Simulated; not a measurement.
Carrier doping in MgTe

The parent structure is MgTe in the wurtzite structure (space group P6_3mc, No. 186).

```
CELL_PARAMETERS angstrom
      4.57629     0.00000     0.00000
     -2.28815     3.96319     0.00000
      0.00000     0.00000     7.45667
ATOMIC_POSITIONS crystal
  Mg 0.33333 0.66667 0.99934
  Mg 0.66667 0.33333 0.49934
  Te 0.33333 0.66667 0.37546
  Te 0.66667 0.33333 0.87546
```

Carriers are added at fixed cell with a uniform background; the Fermi–Dirac width is that of 300 K.

Calculations: DFT with r2SCAN, PAW potentials and a 500 eV plane-wave cutoff, without spin-orbit coupling.

Notes on the quantities. Fermi level from band edge: Fermi level relative to the doped band's edge (positive inside the band; to 0.05 eV).

| variant | gap between the host's bands | Fermi level from band edge |
|---|---|---|
| undoped | 3.16 eV | – |
| electrons 1.0×10^21 cm⁻³ | 3.14 eV | +0.55 eV |
| electrons 3.0×10^21 cm⁻³ | 3.09 eV | +0.70 eV |
| electrons 5.0×10^21 cm⁻³ | 3.05 eV | +0.85 eV |
| holes 1.0×10^21 cm⁻³ | 3.20 eV | +0.10 eV |
| holes 3.0×10^21 cm⁻³ | 3.28 eV | +0.25 eV |
| holes 5.0×10^21 cm⁻³ | ? | ? |

Problem. Some entries are withheld; estimate them.

Solution. 
- holes 5.0×10^21 cm⁻³, gap between the host's bands: 3.36 eV
- holes 5.0×10^21 cm⁻³, Fermi level from band edge: +0.35 eV

Carriers are added with a uniform compensating background; total energy and stress of such cells depend on the potential's zero and are not compared; many-body gap narrowing is missing at this level. With Te present, leaving out spin-orbit coupling can change the band edges. Whether these cells are dynamically stable was not tested.
